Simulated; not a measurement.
For antifluorite Rb2S, LDA (plane waves, PAW) gives:

```
Property                          Value
------------------------------  -------
equilibrium lattice constant a  7.525 Å
band gap                        1.90 eV
```

Question: What does r²SCAN+rVV10 (PAW) give for the same quantities?

Answer: 
- lattice constant a: 7.706 Å (rises by 2.4 %)
- band gap: 2.28 eV (rises by 0.38 eV)

Changes are worked out from the printed values.

Unless a cell is named, each level is at its own relaxed cell (LDA 35.52, r²SCAN+rVV10 38.13 Å³/atom).

Spin–orbit coupling is included only where a level's name says +SOC; with heavier elements it mostly lowers gaps and can invert bands. Density-functional gaps are differences of (generalised) Kohn–Sham levels.

The program's density-functional and Hartree–Fock values are scalar-relativistic unless marked +SOC, with PAW data made under PBE.
